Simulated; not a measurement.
Worked example: self-consistent single point of MgPd (P4mm, 2 atoms in the cell) in the unnamed code.

Level of theory: LDA (PW92), default PAW files made with PBE (plane waves; the unnamed code).

```xyz
2
Lattice="3.1396 0.0000 0.0000 0.0000 3.1396 0.0000 0.0000 0.0000 3.1396" Properties=species:S:1:pos:R:3 pbc="T T T"
Mg     0.0000     0.0000     0.0500
Pd     1.5698     1.5698     1.5698
```

Reference input (self-consistent single point, DFT, LDA (PW92), plane waves, default PAW files made with PBE): basis.ecutwfc = 30.9 Ry; kpoints.mp_grid.grid = 11 11 11; hamiltonian.xc = lda; hamiltonian.pseudopotentials = {kind: paw} (the program's default PAW files); scf.occupations.method = gaussian; scf.occupations.width = 0.0073 Ry. This run's input differs from it in these lines:

Unnamed-code input:
```diff
@@ -11,3 +11,3 @@
 kpoints:
-  mp_grid: { grid: [11, 11, 11] }
+  mp_grid: { grid: [7, 7, 7] }
 hamiltonian:
@@ -16,3 +16,3 @@
 scf:
-  occupations: { method: gaussian, width: 0.0073 Ry }
+  occupations: { method: tetrahedron }
 output:
```

Output, abridged:

```
SCF iter   1: F=—  HF=-8747.664170 eV  |F-HF|=—  |Δ(HF+E_count)|=         —  Δρ=1.25e-2  dr2=3.97e-2  ethr=1.77e-3  ⟨swp⟩=5.8  Hψ=3433  notcnv=0
all-band conjugate gradients solve this SCF's bands
preconditioner: auto → none
SCF iter   2: F=—  HF=-8747.652854 eV  |F-HF|=—  |Δ(HF+E_count)|=   1.13e-2  Δρ=3.38e-3  dr2=1.14e-3  ethr=1.42e-4  ⟨swp⟩=2.8  Hψ=1640  notcnv=0
SCF iter   3: F=—  HF=-8747.653784 eV  |F-HF|=—  |Δ(HF+E_count)|=   9.30e-4  Δρ=1.54e-3  dr2=5.34e-4  ethr=4.08e-6  ⟨swp⟩=2.1  Hψ=1403  notcnv=0
   [... lines left out ...]
SCF iter   6: F=—  HF=-8747.652811 eV  |F-HF|=—  |Δ(HF+E_count)|=   5.03e-4  Δρ=1.00e-5  dr2=1.09e-8  ethr=3.57e-10  ⟨swp⟩=3.5  Hψ=3114  notcnv=0
SCF iter   7: F=-8747.652810 eV  HF=-8747.652810 eV  |F-HF|=8.17e-10  |Δ(HF+E_count)|=   5.44e-7  Δρ=2.37e-6  dr2=1.15e-9  ethr=3.88e-11  ⟨swp⟩=1.8  Hψ=2308  notcnv=0
the band table was not solved further: it holds the bands as the self-consistency loop left them (on a frozen-density pass, as that pass's own solve left …
SCF 1 converged in 7 iterations: F = -8747.652810 eV  dr2 = 1.15e-9
Stability not checked (fill_not_monotonic)
Free energy (F): -8747.652810 eV
Internal energy: -8747.652810 eV  (E = F + TS)
E sigma→0 (E₀):  -8747.652810 eV
Fermi energy:    14.000181 eV
--- Forces (eV/Å), atoms counted from 1 ---
  atom   1  Mg     0.00000000     0.00000000    -0.20543291
  atom   2  Pd    -0.00000000     0.00000000     0.20549367
--- Stress (GPa, compression-positive) ---
       -3.961678       0.000000       0.000000
        0.000000      -3.961678       0.000000
        0.000000       0.000000      -4.056021
  P = ⅓ Tr σ = -3.9931 GPa (-39.931 kbar)
  The stress holds the Pulay correction. Without it, at fixed plane waves, as pw.x and ABINIT print it: P = -4.0094 GPa
```

The run converged in 7 iterations. Against the reference run the free energy goes down by 11.4 meV/atom, the pressure goes from -3.49 to -3.99 GPa and the largest force hardly changes (0.207 to 0.205 eV/Å). These are numerical differences from the coarser mesh and the other occupation scheme together, not a change in the material. With tetrahedron occupations in a metal, the printed forces and stress need not agree with the energy; a smearing scheme is the safer choice for them.

The starting cell comes from a database of computed structures (which also holds hypothetical and non-ambient phases and stackings), without a prior relaxation at this level. Its lattice was rescaled by up to half a per cent. One atom was moved a little off its site on purpose. Spin polarisation is off. With a pressure of about -4 GPa the cell is away from its equilibrium volume at this level. The unnamed code's pressure includes its estimate of the finite-basis (Pulay) stress.
